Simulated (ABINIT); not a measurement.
## Effort and miss along a sweep of ecut: Na2S (Fm-3m, 3 atoms in the cell)

```
Na2S
1.0
    0.00000     3.24980     3.24980
    3.24980     0.00000     3.24980
    3.24980     3.24980     0.00000
Na S
2 1
Direct
  0.25000   0.25000   0.25000
  0.75000   0.75000   0.75000
  0.00000   0.00000   0.00000
```

Level of theory: PBE, PAW (JTH v2.0 PBE PAW) (plane waves; ABINIT).

Base settings: pseudos = [Na.GGA_PBE-JTH.xml, S.GGA_PBE-JTH.xml]; ecut = 816 eV; pawecutdg = 1633 eV; pawxcdev = 0; occopt = 3; tsmear = 0.05 eV; ngkpt = 8 8 8; nshiftk = 1; shiftk = 0 0 0; potentials = JTH v2.0 PBE PAW.

Misses are taken against the tightest run, 1633 eV (pawecutdg: 1633 eV → 3265 eV), which need not be fully converged itself. The energy is the free energy per atom.

The count of work is k-points × plane waves × bands × iterations; it is no time, and leaves out set-up, grids and terms that scale otherwise. Core times come from one kind of shared machine and are given to one figure; runs under 30 s give none.

The starting cell comes from a database of computed structures (which also holds hypothetical and non-ambient phases and stackings), without a prior relaxation at this level. Its lattice was rescaled by a random factor within 2.5 % of one.

The runs (ecut): 327 eV (pawecutdg: 1633 eV → 653 eV) | 408 eV (pawecutdg: 1633 eV → 816 eV) | 490 eV (pawecutdg: 1633 eV → 980 eV) | 571 eV (pawecutdg: 1633 eV → 1143 eV) | 653 eV (pawecutdg: 1633 eV → 1306 eV) | 735 eV (pawecutdg: 1633 eV → 1469 eV) | 816 eV | 925 eV (pawecutdg: 1633 eV → 1850 eV) | 1061 eV (pawecutdg: 1633 eV → 2122 eV) | 1225 eV (pawecutdg: 1633 eV → 2449 eV) | 1415 eV (pawecutdg: 1633 eV → 2830 eV) | 1633 eV (pawecutdg: 1633 eV → 3265 eV).

Task: Which is the coarsest setting among those run that, with all tighter ones, holds the energy within 1 meV/atom of the reference, and what does it save?

Result: 1415 eV (pawecutdg: 1633 eV → 2830 eV), off by 0.20 meV/atom; its saving against the reference is no more than about a factor of 2 in the count of work.

Task: What does the step from 653 eV (pawecutdg: 1633 eV → 1306 eV) to 1415 eV (pawecutdg: 1633 eV → 2830 eV) buy?

Result: It takes the miss in the energy from 47 to 0.20 meV/atom, for 3.5 times the count of work and roughly 3 times the time.

| ecut | energy less reference (meV/atom) | pressure less reference (GPa) | count of work / reference | core time / reference (rough) |
|---|---|---|---|---|
| 327 eV (pawecutdg: 1633 eV → 653 eV) | 1338.52 | -47.57 | 0.090 | – |
| 408 eV (pawecutdg: 1633 eV → 816 eV) | 204.71 | -8.37 | 0.13 | – |
| 490 eV (pawecutdg: 1633 eV → 980 eV) | 75.78 | -0.54 | 0.17 | 0.2 |
| 571 eV (pawecutdg: 1633 eV → 1143 eV) | 66.82 | -0.35 | 0.21 | 0.2 |
| 653 eV (pawecutdg: 1633 eV → 1306 eV) | 46.89 | -0.97 | 0.23 | 0.3 |
| 735 eV (pawecutdg: 1633 eV → 1469 eV) | 23.72 | -0.86 | 0.30 | 0.4 |
| 816 eV | 9.86 | -0.45 | 0.36 | 0.4 |
| 925 eV (pawecutdg: 1633 eV → 1850 eV) | 3.89 | -0.07 | 0.43 | 0.4 |
| 1061 eV (pawecutdg: 1633 eV → 2122 eV) | 3.28 | -0.01 | 0.52 | 0.4 |
| 1225 eV (pawecutdg: 1633 eV → 2449 eV) | 1.75 | -0.08 | 0.65 | 0.5 |
| 1415 eV (pawecutdg: 1633 eV → 2830 eV) | 0.20 | -0.04 | 0.81 | 0.8 |
| 1633 eV (pawecutdg: 1633 eV → 3265 eV) | 0.00 | 0.00 | 1.0 | 1 |
